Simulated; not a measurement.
hcp Ti (0 0 1) on silicon (1 1 1), half a monolayer of Te at both interfaces (film strained to the substrate, started from cuts of the bulks and a machine-learned relaxation)

A periodic stack without vacuum, hcp Ti (0 0 1) on silicon (1 1 1), half a monolayer of Te at both interfaces (film strained to the substrate, started from cuts of the bulks and a machine-learned relaxation): substrate slab Si40, film Ti28Te4, surface cells [[0, -2], [2, -2]] and [[-3, -1], [-2, -3]], film strained by -0.5 and -0.5 %, outermost planes Si/Si and Ti/Ti as cut, which need not be the usual terminations and can put a slab off its formula.

The start was prepared with a machine-learned potential, and the result is one local minimum, with the in-plane cell held and forces under 0.04 eV/Å; the film can end far from its bulk form.

Calculation: PBE (plane waves to 420 eV, PAW). No spin–orbit coupling; the runs are not spin-polarised. Its k-point mesh 4×4×1, Fermi–Dirac width 0.05 eV.

interface area: 51.8 Å²
period: 26.25 Å
height gaps between the outermost Si and the outermost Te at the two interfaces (negative: they overlap in height; the Ti lies further out): -0.12 and -0.03 Å
Si–Ti contacts across the interfaces within 1.22 times the sum of covalent radii: 24, mean 2.74 Å
Si–Te contacts across the interfaces within 1.22 times the sum of covalent radii: 6, mean 2.87 Å

```yaml
crystal:
  lattice:
    - [7.73487, -0.00059, -0.14388]
    - [3.86665, 6.69854, -0.16467]
    - [-1.14542, 0.76111, 26.27163]
  atoms:
    - { symbol: Si, position: [0.26439, 0.04189, 0.99855] }
    - { symbol: Si, position: [0.91157, 0.09700, 0.99647] }
    - { symbol: Si, position: [0.18616, 0.75270, 0.99680] }
    - { symbol: Si, position: [0.58470, 0.72719, 0.99215] }
    - { symbol: Si, position: [0.25928, 0.14095, 0.08654] }
    - { symbol: Si, position: [0.78165, 0.13938, 0.08344] }
    - { symbol: Si, position: [0.24548, 0.65041, 0.08515] }
    - { symbol: Si, position: [0.71502, 0.66392, 0.08203] }
    - { symbol: Si, position: [0.91593, 0.80792, 0.11255] }
    - { symbol: Si, position: [0.40997, 0.81671, 0.12147] }
    - { symbol: Si, position: [0.92653, 0.32587, 0.11453] }
    - { symbol: Si, position: [0.44141, 0.30680, 0.11193] }
    - { symbol: Si, position: [0.93901, 0.80835, 0.20288] }
    - { symbol: Si, position: [0.44083, 0.81024, 0.20996] }
    - { symbol: Si, position: [0.94175, 0.31468, 0.20551] }
    - { symbol: Si, position: [0.44519, 0.30990, 0.20391] }
    - { symbol: Si, position: [0.61655, 0.47402, 0.23722] }
    - { symbol: Si, position: [0.11796, 0.47681, 0.23482] }
    - { symbol: Si, position: [0.61875, 0.97565, 0.23547] }
    - { symbol: Si, position: [0.10903, 0.97611, 0.23473] }
    - { symbol: Si, position: [0.63492, 0.47205, 0.32764] }
    - { symbol: Si, position: [0.13649, 0.47183, 0.32510] }
    - { symbol: Si, position: [0.64424, 0.96923, 0.32554] }
    - { symbol: Si, position: [0.13437, 0.96730, 0.32500] }
    - { symbol: Si, position: [0.31256, 0.13211, 0.35009] }
    - { symbol: Si, position: [0.81341, 0.13834, 0.35715] }
    - { symbol: Si, position: [0.30751, 0.63452, 0.35874] }
    - { symbol: Si, position: [0.81185, 0.63499, 0.35719] }
    - { symbol: Si, position: [0.34504, 0.11896, 0.43840] }
    - { symbol: Si, position: [0.84050, 0.14234, 0.44710] }
    - { symbol: Si, position: [0.31433, 0.62800, 0.45079] }
    - { symbol: Si, position: [0.82769, 0.63173, 0.44843] }
    - { symbol: Si, position: [0.97686, 0.81773, 0.48015] }
    - { symbol: Si, position: [0.49312, 0.79442, 0.47529] }
    - { symbol: Si, position: [0.03778, 0.29182, 0.47644] }
    - { symbol: Si, position: [0.51412, 0.27849, 0.47539] }
    - { symbol: Si, position: [0.89534, 0.88653, 0.57032] }
    - { symbol: Si, position: [0.45601, 0.88683, 0.56272] }
    - { symbol: Si, position: [0.18614, 0.23444, 0.56429] }
    - { symbol: Si, position: [0.54557, 0.15778, 0.56252] }
    - { symbol: Ti, position: [0.07009, 0.75158, 0.65803] }
    - { symbol: Ti, position: [0.67119, 0.87794, 0.64448] }
    - { symbol: Ti, position: [0.97105, 0.44133, 0.64765] }
    - { symbol: Ti, position: [0.53340, 0.61231, 0.65118] }
    - { symbol: Ti, position: [0.78864, 0.16504, 0.64400] }
    - { symbol: Ti, position: [0.36984, 0.31516, 0.64801] }
    - { symbol: Ti, position: [0.21887, 0.00399, 0.64093] }
    - { symbol: Ti, position: [0.84815, 0.94533, 0.73764] }
    - { symbol: Ti, position: [0.43219, 0.06108, 0.72955] }
    - { symbol: Ti, position: [0.74411, 0.63851, 0.73492] }
    - { symbol: Ti, position: [0.30485, 0.78648, 0.73574] }
    - { symbol: Ti, position: [0.58504, 0.35689, 0.73471] }
    - { symbol: Ti, position: [0.16192, 0.48616, 0.73802] }
    - { symbol: Ti, position: [0.01330, 0.19930, 0.73135] }
    - { symbol: Ti, position: [0.12230, 0.74000, 0.82375] }
    - { symbol: Ti, position: [0.69074, 0.88014, 0.82468] }
    - { symbol: Ti, position: [0.99178, 0.43781, 0.82502] }
    - { symbol: Ti, position: [0.54468, 0.58346, 0.82483] }
    - { symbol: Ti, position: [0.84647, 0.16678, 0.82664] }
    - { symbol: Ti, position: [0.43198, 0.28821, 0.82662] }
    - { symbol: Ti, position: [0.27463, 0.01925, 0.82466] }
    - { symbol: Ti, position: [0.91283, 0.90000, 0.91422] }
    - { symbol: Ti, position: [0.47694, 0.04856, 0.91591] }
    - { symbol: Ti, position: [0.75157, 0.63263, 0.90542] }
    - { symbol: Ti, position: [0.33672, 0.77877, 0.91343] }
    - { symbol: Ti, position: [0.64420, 0.34014, 0.91480] }
    - { symbol: Ti, position: [0.20746, 0.49891, 0.90853] }
    - { symbol: Ti, position: [0.05015, 0.20694, 0.91490] }
    - { symbol: Te, position: [0.28609, 0.60702, 0.57535] }
    - { symbol: Te, position: [0.75919, 0.42138, 0.56593] }
    - { symbol: Te, position: [0.47813, 0.28477, 0.99321] }
    - { symbol: Te, position: [0.99723, 0.50344, 0.98993] }
```
